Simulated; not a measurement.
Structure of amorphous Si₂₄O₄₉Na₂ (periodic cell):

```xyz
75
Lattice="10.1846 0.0052 0.2206 0.0052 10.0347 -0.1514 0.2206 -0.1514 11.0593" Properties=species:S:1:pos:R:3 pbc="T T T"
Si     2.0361     6.0602     8.4828
Si     7.4579     7.9816    10.4393
Si     9.4255     1.5483     8.7557
Si     5.7590     6.7217     4.3134
Si     4.2334     0.3312     8.2253
Si     1.7807     0.4866    10.2650
Si     6.2902     4.3263     5.9556
Si     1.1706     2.4102     4.3551
Si     9.8600     7.5178     2.7257
Si     6.6543     0.9196    10.1995
Si     9.4444     0.2427     5.9775
Si     1.2360     8.0345     4.7711
Si     4.4652     4.9924    10.2074
Si     5.1426     3.2237     1.2248
Si     0.3845     7.8157    10.6191
Si     6.9090     5.8153     8.4729
Si     4.0203     2.2673     5.8209
Si     2.7477     1.7764     1.9117
Si     7.4896     9.1544     3.8347
Si     5.2345     1.0878     3.2307
Si     9.5955     4.5631     7.6991
Si    10.2459     5.3553     4.8162
Si     3.6307     7.9121     6.3475
Si     5.6441     6.2412     1.2762
O      6.9054     7.3659     9.0300
O      5.8632     2.0595     0.2533
O      2.1834     1.5412     0.4074
O      6.2243     5.1884     4.4889
O      0.1639     1.4553     5.1677
O      6.2977     9.8743     2.9994
O      4.4862     9.0050     7.1801
O      0.5687     1.1926     9.4509
O      5.9031     4.9916     9.4442
O      1.2646     6.9829     9.5688
O      9.4886     6.1673     3.5932
O      8.4544     5.2826     8.6108
O      8.1004     1.4791     9.6849
O      1.4705     1.6950     2.9239
O      2.9982     0.0471     9.2671
O      6.8603     7.1419     0.6508
O      6.3265     5.6787     6.9732
O      1.2380     9.1832    10.9077
O      0.9299     5.0944     7.8201
O      0.6681     3.9446     4.0285
O      5.8233     2.4565     2.6387
O      8.0773     0.1339     5.1057
O      9.3828     5.0539     6.1391
O      3.5619     3.1666     2.1176
O      4.4698     6.9962     5.2873
O      1.2918     6.3961     5.0009
O      0.0594     7.1418     0.9738
O      4.6861     3.7473     5.9384
O      2.5436     2.6482     5.1921
O      8.6694     8.6247     2.8096
O      3.8623     0.5863     2.3415
O      4.3681     3.5976    10.9585
O      6.8325     9.4506    10.7042
O      2.5932     8.7069     5.3340
O      6.9001     7.8316     4.5833
O     10.1599     8.7897     5.6709
O      5.6118     0.7260     8.9554
O      1.0911     8.1691     3.1225
O      7.3320     3.2199     6.2507
O      9.2510     0.4362     7.5688
O      3.7822     1.5491     7.2488
O      5.9826     4.6727     1.4523
O      9.0793     8.1309    10.3125
O      9.6829     2.9902     8.0701
O      3.1921     5.2162     9.2357
O      2.7761     6.9911     7.3691
O      4.3101     6.4062     0.2904
O      4.7637     1.2397     4.7956
O      5.1673     6.8689     2.7458
Na     3.5123     4.6655     4.0555
Na     3.1895     8.3850     1.6641
```

All values below come from PBE, scalar-relativistic without spin-orbit coupling (plane waves to 420 eV, PAW).

The cell was made by melting and quenching with the CHGNet potential and then relaxed with DFT. O atoms were pushed apart under 1.9 Å during the dynamics, to hinder bonds among them. The hot cell started wider than the set density and was brought back towards it in steps. It is the lowest in DFT energy of 2 quenches. It is a model cell: composition and starting density were chosen by hand, and all elements were melted together. No dispersion term was used. Its density started from a set value of 2.21 and ended at 2.21 g/cm³. The simulated quench (nominally 400 K/ps over its main leg) is rapid and tends to freeze in more defects than a deposited or slowly cooled glass has. Values belong to this one cell and scatter from quench to quench. The volume was held where the preparation left it and the shape relaxed, at a PBE pressure of -0.4 GPa (tension). Stress components on the final sampling reach 0.6 GPa. Cycles of charging lowered its energy after that relaxation.

Bonds are counted up to Si-Si 2.60 Å, Si-O 1.96 Å, Si-Na 3.05 Å, O-O 1.58 Å, O-Na 2.78 Å, Na-Na 3.65 Å. Two cations that share two anions don't count as bonded, nor two that share one unless they lie closer than Si-Si 2.38 Å, Si-Na 2.96 Å, Na-Na 3.55 Å. Further O atoms lie just past the O-Na limit, so the coordination of Na depends on that choice.

### Question
Give the coordination numbers, mean bond lengths and angles.

### Answer

| Item | Result |
|---|---|
| Mean coordination of Si by anions | 4.04 (23 with 4, 1 with 5) |
| Mean coordination of O | 2.12 (1 with 1, 41 with 2, 7 with 3) |
| Mean coordination of Na by anions | 3.50 (1 with 3, 1 with 4) |
| Mean Si-O bond | 1.640 Å (spread 0.035 Å, 97 counted) |
| Mean O-Na bond | 2.528 Å (spread 0.116 Å, 7 counted) |
| Bond angle at Si | mean 109.2°, spread 7.5° |
| Bond angle at O | mean 135.7°, spread 19.8° |
| Bond angle at Na | mean 98.5°, spread 24.6° |

### Question
Which Si and O atoms depart from the most common coordination of their element?

### Answer
Si14 has 5 (O26 1.68 Å, O66 1.69 Å, O56 1.74 Å, O45 1.75 Å, O48 1.82 Å); O48 has 3 (Si18 1.62 Å, Si14 1.82 Å, Na74 2.45 Å); O52 has 3 (Si17 1.63 Å, Si7 1.71 Å, Na74 2.40 Å); O53 has 3 (Si8 1.63 Å, Si17 1.65 Å, Na74 2.51 Å); O55 has 3 (Si18 1.69 Å, Si20 1.71 Å, Na75 2.40 Å); O62 has 3 (Si12 1.66 Å, Si9 1.68 Å, Na75 2.56 Å); O63 has 1 (Si7 1.55 Å); O71 has 3 (Si24 1.67 Å, Si13 1.70 Å, Na75 2.66 Å); O73 has 3 (Si24 1.67 Å, Si4 1.68 Å, Na75 2.72 Å).

### Question
List the pairs of like atoms that count as bonded by the rules above.

### Answer
There are none by these rules.
